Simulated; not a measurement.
## SnSe2: pressure series

Consider SnSe2 in the CdI2 type structure (space group P-3m1, No. 164; a = 3.826 Å, c = 6.231 Å; layered, stacked along the Cartesian z axis).

Cell and atoms are relaxed at each pressure.

Level of theory: r2SCAN+rVV10 (PAW; 500 eV plane waves; spin-orbit coupling left out).

Q: Only one of these keeps a band gap. Which?
A. pressure 15 GPa
B. pressure 9 GPa
C. pressure 22.5 GPa
D. pressure 30 GPa

A: B, pressure 9 GPa. Computed: pressure 30 GPa: zero; pressure 15 GPa: zero; pressure 9 GPa: 0.24 eV; pressure 22.5 GPa: zero

A case with no gap was solved on a k-mesh chosen for an insulator, which is coarse for it. Load acts through the strain it causes; cell and atoms are relaxed under it. No phonon test of stability was made. No other phases were tried under pressure. The final runs are not spin-polarised. A zero or small gap of SnSe2 under pressure 15 GPa, SnSe2 under pressure 9 GPa and SnSe2 under pressure 22.5 GPa can be the functional's error rather than a property of the material.
